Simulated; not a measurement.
A periodic model of molten In9Ga9Zn9O38Si: The frame is taken from the liquid, at a set temperature of 2300 K (mean kinetic temperature of the stretch 2430 K), run with the CHGNet potential and a short-range wall. O atoms were pushed apart under 1.9 Å during the dynamics, to hinder bonds among them. The volume is set by the preparation, not predicted. It is a model cell: composition and starting density were chosen by hand, and all elements were melted together. Levels lie close to the Fermi energy in this frame, and no moments were tried. The stretch lasted under a few ps.

```
CELL_PARAMETERS angstrom
      9.42978     0.00000     0.00000
      0.00000     9.42978     0.00000
      0.00000     0.00000     9.42978
ATOMIC_POSITIONS crystal
  In 0.83311 0.46057 0.70520
  In 0.20101 0.89052 0.24081
  In 0.16617 0.56146 0.91645
  In 0.53960 0.70167 0.69895
  In 0.28625 0.61053 0.49449
  In 0.58555 0.24872 0.18307
  In 0.19642 0.84735 0.69198
  In 0.18504 0.26535 0.34840
  In 0.56223 0.89759 0.33875
  Ga 0.88137 0.78728 0.52939
  Ga 0.95848 0.04325 0.78287
  Ga 0.05232 0.28861 0.69612
  Ga 0.40298 0.75300 0.99183
  Ga 0.27747 0.25365 0.05030
  Ga 0.77053 0.53836 0.05301
  Ga 0.88536 0.09053 0.35752
  Ga 0.68040 0.09299 0.54451
  Ga 0.43280 0.57459 0.22098
  Zn 0.38608 0.38617 0.71505
  Zn 0.58062 0.37899 0.48998
  Zn 0.87951 0.23381 0.03372
  Zn 0.72736 0.63261 0.31635
  Zn 0.64388 0.26159 0.83601
  Zn 0.36411 0.07875 0.57028
  Zn 0.88779 0.88478 0.12377
  Zn 0.96692 0.49875 0.36955
  Zn 0.82946 0.75853 0.87068
  O  0.86544 0.48047 0.21238
  O  0.68522 0.35501 0.99457
  O  0.48432 0.71308 0.45504
  O  0.60500 0.45592 0.69822
  O  0.35289 0.97941 0.36679
  O  0.55118 0.86926 0.98612
  O  0.80969 0.10323 0.16175
  O  0.35530 0.58840 0.72404
  O  0.56294 0.20832 0.63542
  O  0.22755 0.76534 0.90011
  O  0.73160 0.76518 0.67228
  O  0.09101 0.51406 0.69358
  O  0.70646 0.20270 0.39249
  O  0.11692 0.80148 0.46814
  O  0.25044 0.47770 0.34290
  O  0.72795 0.75562 0.18158
  O  0.53813 0.03689 0.17856
  O  0.85785 0.10726 0.60360
  O  0.07746 0.07455 0.32413
  O  0.79479 0.91837 0.43339
  O  0.39316 0.89896 0.67079
  O  0.30112 0.28357 0.53739
  O  0.38893 0.24196 0.18231
  O  0.04784 0.74705 0.13270
  O  0.30227 0.00906 0.03672
  O  0.38671 0.54548 0.03341
  O  0.86614 0.28165 0.83486
  O  0.86689 0.95767 0.93685
  O  0.57732 0.47853 0.32436
  O  0.84608 0.59676 0.50649
  O  0.12078 0.13638 0.77156
  O  0.12036 0.35268 0.08441
  O  0.01315 0.32258 0.46420
  O  0.99155 0.84669 0.69587
  O  0.89099 0.58721 0.90446
  O  0.36656 0.76236 0.17958
  O  0.51061 0.14947 0.92972
  O  0.27363 0.33585 0.86302
  Si 0.45901 0.01851 0.00144
```

Computed with PBE, scalar-relativistic without spin-orbit coupling (plane waves to 420 eV, PAW). Sampling: the zone centre alone; Fermi-Dirac width 0.1 eV; no spin polarisation. One k-point is coarse where levels lie close to the Fermi energy, as here: forces can move by some tenths of an eV/Å on a denser mesh.

Q: What static pressure (without the ions' kinetic part) does the frame have on this sampling and cutoff?

A: 8.53 GPa

Q: Give the DFT forces beside those of the CHGNet potential, and the mean absolute difference of the components.

A: 
| atom | Fx | Fy | Fz | Fx CHGNet | Fy CHGNet | Fz CHGNet |
|---|---|---|---|---|---|---|
| In1 | 0.37 | 2.61 | -0.66 | 0.55 | 2.25 | -0.41 |
| In2 | -2.10 | -0.23 | 0.27 | -1.76 | -0.32 | 0.32 |
| In3 | -0.55 | -2.85 | 0.27 | -0.29 | -2.77 | 0.30 |
| In4 | -1.38 | 0.02 | -1.39 | -1.42 | 0.03 | -1.15 |
| In5 | -1.33 | 1.63 | 1.98 | -1.19 | 1.75 | 2.21 |
| In6 | 5.60 | 0.77 | 0.38 | 5.58 | 0.08 | 0.41 |
| In7 | -0.17 | -0.58 | -0.23 | -0.13 | -0.50 | -0.41 |
| In8 | 1.36 | 0.00 | -0.72 | 1.22 | -0.15 | -0.94 |
| In9 | -1.04 | -1.55 | -0.47 | -0.99 | -0.98 | -0.67 |
| Ga10 | 2.98 | -0.95 | 2.96 | 2.59 | -0.52 | 2.60 |
| Ga11 | -2.94 | -2.33 | -0.68 | -2.43 | -2.19 | -0.74 |
| Ga12 | 1.32 | 3.58 | -2.56 | 1.12 | 3.31 | -2.33 |
| Ga13 | -1.74 | -2.04 | -0.64 | -1.29 | -1.75 | -0.47 |
| Ga14 | -2.90 | 0.42 | -6.49 | -2.83 | 0.39 | -5.76 |
| Ga15 | 0.69 | -0.96 | 0.59 | 0.59 | -0.93 | 0.47 |
| Ga16 | 0.33 | 1.41 | -0.40 | -0.02 | 1.22 | -0.05 |
| Ga17 | 0.09 | -1.16 | 1.71 | 0.27 | -1.14 | 1.28 |
| Ga18 | -2.03 | -0.86 | 1.04 | -1.85 | -0.70 | 0.88 |
| Zn19 | 0.38 | -0.84 | -0.83 | 0.25 | -0.68 | -1.02 |
| Zn20 | -0.07 | -0.98 | 1.75 | 0.00 | -1.25 | 1.80 |
| Zn21 | 1.22 | 0.67 | 0.36 | 1.35 | 0.75 | 0.30 |
| Zn22 | 0.15 | -2.82 | 3.15 | 0.29 | -3.13 | 3.29 |
| Zn23 | -0.94 | -1.02 | -3.02 | -0.58 | -0.97 | -3.10 |
| Zn24 | 0.19 | 0.82 | -0.49 | -0.03 | 0.78 | -0.69 |
| Zn25 | 0.26 | -0.11 | 0.25 | 0.31 | -0.27 | 0.41 |
| Zn26 | 1.80 | -0.57 | 1.24 | 1.82 | -0.64 | 1.55 |
| Zn27 | -0.26 | 4.35 | -1.76 | -0.53 | 4.49 | -1.66 |
| O28 | -1.60 | -0.21 | -1.90 | -1.94 | 0.07 | -2.30 |
| O29 | 0.22 | 2.83 | 4.61 | -0.04 | 2.68 | 4.58 |
| O30 | 0.79 | -0.30 | 0.10 | 0.80 | -0.52 | -0.22 |
| O31 | 0.85 | 0.75 | -0.42 | 0.76 | 0.74 | -0.31 |
| O32 | 0.86 | 1.43 | 2.06 | 0.52 | 1.38 | 2.03 |
| O33 | 0.22 | -0.21 | -2.46 | -0.47 | -0.26 | -2.74 |
| O34 | 0.98 | -0.43 | 1.17 | 1.08 | -0.42 | 1.26 |
| O35 | -0.24 | 1.05 | -1.22 | -0.16 | 0.84 | -1.30 |
| O36 | -1.21 | -0.45 | 0.62 | -1.44 | -0.41 | 0.87 |
| O37 | 0.11 | 0.68 | 0.03 | 0.25 | 0.77 | 0.12 |
| O38 | 0.79 | 0.84 | 1.67 | 0.98 | 0.88 | 1.47 |
| O39 | -1.46 | -1.94 | 0.70 | -1.37 | -2.02 | 0.54 |
| O40 | -0.38 | 1.24 | -1.83 | -0.21 | 1.13 | -1.57 |
| O41 | 0.63 | -1.48 | -0.46 | 0.67 | -1.68 | -0.24 |
| O42 | 0.64 | 0.89 | -2.38 | 0.86 | 1.27 | -2.59 |
| O43 | -0.66 | 1.42 | -2.40 | -0.55 | 1.89 | -2.54 |
| O44 | 0.30 | -0.65 | -1.34 | 0.71 | -0.52 | -1.29 |
| O45 | 2.25 | 0.05 | 1.78 | 2.27 | -0.05 | 1.57 |
| O46 | -0.16 | -0.55 | -0.67 | -0.60 | -0.51 | -0.59 |
| O47 | -2.23 | 1.82 | -2.68 | -1.77 | 1.60 | -2.65 |
| O48 | 1.92 | 1.16 | 0.10 | 1.83 | 1.22 | 0.17 |
| O49 | 1.01 | -1.32 | 1.17 | 1.52 | -1.38 | 1.30 |
| O50 | -1.89 | 1.16 | 4.74 | -2.31 | 1.45 | 4.29 |
| O51 | 0.04 | 1.41 | 0.69 | -0.11 | 1.33 | 0.63 |
| O52 | -4.65 | 0.28 | 0.36 | -5.04 | 0.37 | 0.11 |
| O53 | 1.01 | 0.23 | -0.76 | 0.87 | 0.18 | -0.47 |
| O54 | 1.65 | -0.85 | -1.29 | 1.70 | -0.59 | -1.48 |
| O55 | 0.04 | -0.07 | -1.70 | 0.18 | 0.04 | -1.99 |
| O56 | -0.42 | 0.01 | -2.08 | -0.59 | 0.23 | -2.17 |
| O57 | -0.13 | -0.76 | -1.07 | -0.14 | -0.83 | -1.35 |
| O58 | 1.53 | -2.15 | 0.24 | 0.76 | -1.75 | 0.04 |
| O59 | -2.15 | -0.04 | 0.81 | -2.26 | -0.05 | 0.92 |
| O60 | -1.56 | 0.07 | 1.75 | -1.31 | 0.03 | 1.96 |
| O61 | -2.41 | 0.74 | 1.13 | -2.48 | 0.82 | 1.20 |
| O62 | 0.20 | -2.54 | 0.24 | 0.31 | -2.97 | 0.46 |
| O63 | 1.23 | -0.71 | 2.27 | 1.29 | -0.85 | 2.08 |
| O64 | 1.11 | 3.26 | -2.35 | 1.13 | 3.46 | -2.62 |
| O65 | -0.48 | 0.02 | 1.23 | -0.60 | -0.12 | 1.36 |
| Si66 | 3.93 | -3.10 | 3.95 | 4.28 | -3.62 | 5.04 |
(forces in eV/Å)
Mean absolute difference 0.190 eV/Å against an r.m.s. DFT component of 1.68 eV/Å.
